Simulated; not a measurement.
# A computed series for TaS2: pressure series

Start from TaS2 in the CdI2 type structure (space group P-3m1, No. 164; layered, stacked along the Cartesian z axis).

```
TaS2
1.0
    3.36644     0.00000     0.00000
   -1.68322     2.91543     0.00000
    0.00000     0.00000     5.95434
Ta S
1 2
Cartesian
  0.00000   0.00000   0.00000
  0.00000   1.94362   1.51902
  1.68322   0.97181   4.43532
```

Cell and atoms are relaxed at each pressure.

Computed with r2SCAN+rVV10, PAW, 500 eV (without spin-orbit coupling).

Notes on the quantities. enthalpy: H = E + PV relative to the base's energy.

| change | shortest interatomic distance | density | enthalpy |
|---|---|---|---|
| base | 2.467 Å | 6.96 g/cm³ | – |
| pressure −1 GPa | 2.471 Å | 6.74 g/cm³ | -0.12 eV/atom |
| pressure 1.8 GPa | 2.460 Å | 7.25 g/cm³ | +0.21 eV/atom |
| pressure 4.2 GPa | … | 7.53 g/cm³ | +0.49 eV/atom |
| pressure 9 GPa | 2.436 Å | 7.96 g/cm³ | +1.01 eV/atom |
| pressure 18 GPa | 2.412 Å | 8.58 g/cm³ | +1.93 eV/atom |
| pressure 30 GPa | 2.387 Å | 9.24 g/cm³ | +3.07 eV/atom |
| pressure 45 GPa | … | 9.93 g/cm³ | +4.40 eV/atom |
| pressure 60 GPa | 2.342 Å | 10.51 g/cm³ | +5.64 eV/atom |

Question: Complete the table.

Answer: 
- pressure 4.2 GPa, shortest interatomic distance: 2.451 Å
- pressure 45 GPa, shortest interatomic distance: 2.362 Å

Load acts through the strain it causes; cell and atoms are relaxed under it. Whether these cells are dynamically stable was not tested. No other phases were tried under pressure. All final runs are without spin polarisation. An odd electron count without spin: TaS2.
